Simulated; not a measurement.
Start from Sr in the fcc (Cu type) structure (space group Fm-3m, No. 225; a = 6.029 Å). Axes: x, y, z lie along the cube axes.

All numbers come from DFT with PBE, PAW potentials and a 420 eV plane-wave cutoff, no spin-orbit coupling.

Strains are applied to the cell and any free atomic positions relax.

One change was made to it. Results:

```json
[
 {"quantity": "energy relative to the base (free energy F)", "base": "0 meV/atom", "after": "+2.3 meV/atom"},
 {"quantity": "pressure (mean of the normal stresses, compression positive)", "base": "0.0 GPa", "after": "0.4 GPa"}
]
```

Name the change that was made.
A) uniaxial strain ε_zz = +0.50 %
B) uniaxial strain ε_zz = −2.00 %
C) uniaxial strain ε_zz = +1.00 %
D) uniaxial strain ε_zz = −0.50 %
E) uniaxial strain ε_zz = −3.00 %

E, uniaxial strain ε_zz = −3.00 %. For comparison, the energy relative to the base in the other runs: uniaxial strain ε_zz = −2.00 % gives +1.1 meV/atom; uniaxial strain ε_zz = −0.50 % gives +0.1 meV/atom; uniaxial strain ε_zz = +1.00 % gives +0.2 meV/atom; uniaxial strain ε_zz = +0.50 % gives 0.0 meV/atom.

No phonon test of stability was made.
